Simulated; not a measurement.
Bond-angle distributions (per cent of the angles at each element, bins of 10°) of a relaxed model of amorphous zirconia (Zr$_{16}$O$_{32}$) at 5.35 g/cm³. The numbers are results of PBE, scalar-relativistic without spin-orbit coupling (plane waves to 420 eV, PAW), not measurements.

Preparation: random packing, a CHGNet melt and quench, and a DFT relaxation. O atoms were pushed apart under 1.9 Å during the dynamics, to hinder bonds among them. It is the lowest in DFT energy of 2 quenches. It is a model cell: composition and starting density were chosen by hand, and all elements were melted together. No dispersion term was used. Its density started from a set value of 4.99 and ended at 5.35 g/cm³. The quench (nominally 480 K/ps over its main leg) was far faster than any real one, so the model tends to hold more defects than a real film. A cell of this size samples the disorder only roughly. The volume was free in the relaxation, at fixed shape. Stress components on the final sampling reach 3.7 GPa.

Cut-offs for bonds: Zr-Zr 3.41 Å, Zr-O 2.72 Å, O-O 1.58 Å. Two cations that share two anions don't count as bonded, nor two that share one unless they lie closer than Zr-Zr 3.32 Å.

| angle (°) | at Zr | at O |
|---|---|---|
| 50-60 | 0 | 0 |
| 60-70 | 7 | 0 |
| 70-80 | 27 | 0 |
| 80-90 | 16 | 6 |
| 90-100 | 9 | 31 |
| 100-110 | 5 | 25 |
| 110-120 | 5 | 9 |
| 120-130 | 5 | 7 |
| 130-140 | 11 | 8 |
| 140-150 | 11 | 7 |
| 150-160 | 4 | 4 |
| 160-170 | 1 | 2 |
| 170-180 | 0 | 0 |

They go with these counts of neighbours within the cut-offs, cation contacts included: Zr mean 6.6, most often 7; O mean 3.3, most often 3.
